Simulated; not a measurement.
Al0.375Ga0.625N (wurtzite type, (0001) cell of 16 atoms) strained to GaN (held in plane at the lattice of GaN; the alloy is one fixed pattern in a 16-atom cell, repeated, and so ordered), space group Cm.

```xyz
16
Lattice="6.4363 0.0000 0.0000 -3.2181 5.5740 0.0000 0.0000 0.0000 5.1386" Properties=species:S:1:pos:R:3 pbc="T T T"
Ga    -0.0096     1.8495    -0.0100
Ga    -1.6212     4.6410    -0.0100
Al     3.2266     1.8629    -0.0116
Ga     1.6201     4.6513    -0.0101
N     -0.0368     1.8333     1.9640
N     -1.6489     4.6255     1.9640
N      3.2593     1.8818     1.9127
N      1.6508     4.6691     1.9756
Ga     1.6203     0.9355     2.5582
Ga     0.0026     3.7175     2.5572
Al     4.8165     0.9326     2.5557
Al     3.2159     3.7049     2.5557
N      1.6482     0.9516     4.5372
N      0.0022     3.7172     4.5250
N      4.7846     0.9494     4.4738
N      3.2145     3.6688     4.4738
```

The numbers are results of PBE (plane waves to 420 eV, PAW), not measurements. Scalar-relativistic, without spin–orbit coupling; PBE gaps are too small against experiment. Its k-point mesh 6×6×6, Fermi–Dirac width 0.01 eV.

Task: List the levels next to the gap at Γ of this cell's own (folded) zone, from the top of the valence band (the table ends after a fixed count of bands, which can cut a degenerate set).

Result: 
```tsv
band	E − E_v (eV)
v4	-0.791
v3	-0.094
v2	-0.026
v1	0.000
c1	2.400
c2	4.434
c3	4.800
c4	5.023
```
